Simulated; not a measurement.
**The (11-20) surface of hcp Mg in its 1x1 cell, outermost plane spacing 1.60 Å in the ideal cut**

The numbers are results of PBE (plane waves to 420 eV, PAW), not measurements.

Model: 14-atom slab, 9.6 Å thick at the start (thin: gaps and levels are the slab's own), 7x7x1 mesh, Fermi-Dirac 0.1 eV, dipole correction, all atoms relaxed; start symmetry kept, larger cells not searched; no spin, no spin-orbit, no U.

```yaml
surface energy (mean of both faces): 46 meV/Å²
surface_energy_before_relaxation: 0.74 J/m²
work_function_of_the_top_face: 3.42 eV
energy_released_by_relaxation: 0.033 eV
cost: very roughly 5 core-minutes
```
